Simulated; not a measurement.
This concerns the energy of configuration A over configuration B. The value is E(A) − E(B).

Cell A: a slab of Nb (bcc, Im-3m) cut along (110), 37 atoms, oblique cell of 9.93 × 8.60 Å (69.8 Å²), symmetry P2 within 0.02 Å, 6.9 Å thick under 16 Å of vacuum, in-plane vectors held at the crystal's; planes from bottom to top: Nb9 × 3 | H | Nb9; added, foreign or displaced atoms, within the planes: H bound to 4 Nb at 1.89–1.92 Å; spin state with PBE: run without spin, k-point mesh 5×5×1.
```yaml
crystal:
  lattice:
    - [9.93441, 0.00000, 0.00000]
    - [4.96720, 7.02469, 0.00000]
    - [0.00000, 0.00000, 23.02469]
  atoms:
    - { symbol: Nb, position: [0.83268, 0.33406, 0.35124] }
    - { symbol: Nb, position: [0.16630, 0.33369, 0.35152] }
    - { symbol: Nb, position: [0.50090, 0.33194, 0.35145] }
    - { symbol: Nb, position: [0.83264, 0.66749, 0.35145] }
    - { symbol: Nb, position: [0.16723, 0.66577, 0.35152] }
    - { symbol: Nb, position: [0.50086, 0.66538, 0.35124] }
    - { symbol: Nb, position: [0.83338, 0.99972, 0.35144] }
    - { symbol: Nb, position: [0.16676, 0.99972, 0.35103] }
    - { symbol: Nb, position: [0.50015, 0.99970, 0.35144] }
    - { symbol: Nb, position: [0.00016, 0.99990, 0.44780] }
    - { symbol: Nb, position: [0.33336, 0.99955, 0.44780] }
    - { symbol: Nb, position: [0.66676, 0.99973, 0.44839] }
    - { symbol: Nb, position: [0.00102, 0.33289, 0.44767] }
    - { symbol: Nb, position: [0.33367, 0.33279, 0.44842] }
    - { symbol: Nb, position: [0.66680, 0.33287, 0.44824] }
    - { symbol: Nb, position: [0.99985, 0.66666, 0.44842] }
    - { symbol: Nb, position: [0.33250, 0.66657, 0.44767] }
    - { symbol: Nb, position: [0.66673, 0.66658, 0.44824] }
    - { symbol: Nb, position: [0.83820, 0.32801, 0.54991] }
    - { symbol: Nb, position: [0.16702, 0.33254, 0.55105] }
    - { symbol: Nb, position: [0.50003, 0.33197, 0.55120] }
    - { symbol: Nb, position: [0.83347, 0.66750, 0.55121] }
    - { symbol: Nb, position: [0.16650, 0.66693, 0.55105] }
    - { symbol: Nb, position: [0.49532, 0.67145, 0.54991] }
    - { symbol: Nb, position: [0.83405, 0.99907, 0.55067] }
    - { symbol: Nb, position: [0.16677, 0.99973, 0.55053] }
    - { symbol: Nb, position: [0.49948, 0.00041, 0.55068] }
    - { symbol: Nb, position: [0.99983, 0.99807, 0.64885] }
    - { symbol: Nb, position: [0.33377, 0.00134, 0.64885] }
    - { symbol: Nb, position: [0.66674, 0.99991, 0.64904] }
    - { symbol: Nb, position: [0.00268, 0.33029, 0.64767] }
    - { symbol: Nb, position: [0.33455, 0.33174, 0.64783] }
    - { symbol: Nb, position: [0.66803, 0.32094, 0.65155] }
    - { symbol: Nb, position: [0.99887, 0.66785, 0.64783] }
    - { symbol: Nb, position: [0.33081, 0.66917, 0.64767] }
    - { symbol: Nb, position: [0.66541, 0.67843, 0.65152] }
    - { symbol: H, position: [0.66672, 0.49964, 0.60319] }
```

Cell B: a slab of Nb (bcc, Im-3m) cut along (110), 37 atoms, oblique cell of 9.93 × 8.60 Å (69.8 Å²), symmetry P1 within 0.02 Å, 7.9 Å thick under 16 Å of vacuum, in-plane vectors held at the crystal's; planes from bottom to top: Nb9 × 4 | H; added, foreign or displaced atoms, above the top plane: H bound to 3 Nb at 2.03–2.06 Å; spin state with PBE: run without spin, k-point mesh 5×5×1.
```xyz
37
Lattice="9.9344 0.0000 0.0000 4.9672 7.0247 0.0000 0.0000 0.0000 23.9780" Properties=species:S:1:pos:R:3 pbc="T T T"
Nb     9.9438     2.3400     8.0960
Nb     3.3199     2.3418     8.0962
Nb     6.6318     2.3365     8.1088
Nb    11.5997     4.6856     8.0986
Nb     4.9748     4.6824     8.1016
Nb     8.2879     4.6815     8.1028
Nb     8.2897    -0.0033     8.1035
Nb     1.6642    -0.0072     8.0952
Nb     4.9744    -0.0024     8.1043
Nb     0.0003    -0.0011    10.3246
Nb     3.3180     0.0001    10.3236
Nb     6.6263    -0.0031    10.3348
Nb     1.6589     2.3401    10.3167
Nb     4.9756     2.3405    10.3312
Nb     8.2775     2.3396    10.3317
Nb     3.3186     4.6812    10.3283
Nb     6.6264     4.6840    10.3334
Nb     9.9337     4.6813    10.3269
Nb     9.9342     2.3377    12.6712
Nb     3.3079     2.3388    12.6719
Nb     6.6206     2.3342    12.7146
Nb    11.5868     4.6734    12.6819
Nb     4.9679     4.6850    12.6973
Nb     8.2746     4.6858    12.6994
Nb     8.2784    -0.0024    12.7061
Nb     1.6534     0.0115    12.6741
Nb     4.9633    -0.0019    12.7050
Nb    -0.0054     0.0355    14.9289
Nb     3.3011     0.0411    14.9275
Nb     6.6104    -0.0799    14.9198
Nb     1.6463     2.3334    14.9071
Nb     4.9750     2.3319    14.9568
Nb     8.2513     2.3264    14.9526
Nb     3.3075     4.6611    14.9137
Nb     6.6156     4.7305    14.9238
Nb     9.9175     4.6571    14.9133
H      6.6175     3.0065    15.9991
```

All numbers come from an electronic-structure code, plane waves with PAW, its PAW set soft_1, cutoff 420 eV, 500 eV for r2SCAN. The structures are at rest with PBE, within the held lattices; other levels are single points on them. Neutral cells; Fermi-Dirac smearing of at most 0.10 eV in the solids, energies taken to zero width. The lattices are those relaxed with PBE, so at other levels the solids can be strained, which adds to the spread. Larger cells are relaxed from a start prepared with the learned potential CHGNet, on a coarser mesh till forces fall under 0.03 eV/Å, which some starts already meet. A dispersion term (D3(BJ), or D4 for r2SCAN) was computed beside these levels and is taken off wherever the name lacks it. Nuclei at rest; no vibrational terms. The structures are the rest points that the relaxations reached, not proven lowest. No correction for cell size. Cell A has symmetry P2 within 0.02 Å and got no random move, so less symmetric positions, which may lie lower, weren't tried.

What is the computed value (r2SCAN)?

0.81 eV for A less B, so B lies lower.

List the value at the remaining levels and say how far they part.


```
Level  value (eV)  less r2SCAN
-----  ----------  -----------
PBE          0.78        -0.03
```

The levels shown span only 0.03 eV, too little to tell them apart.
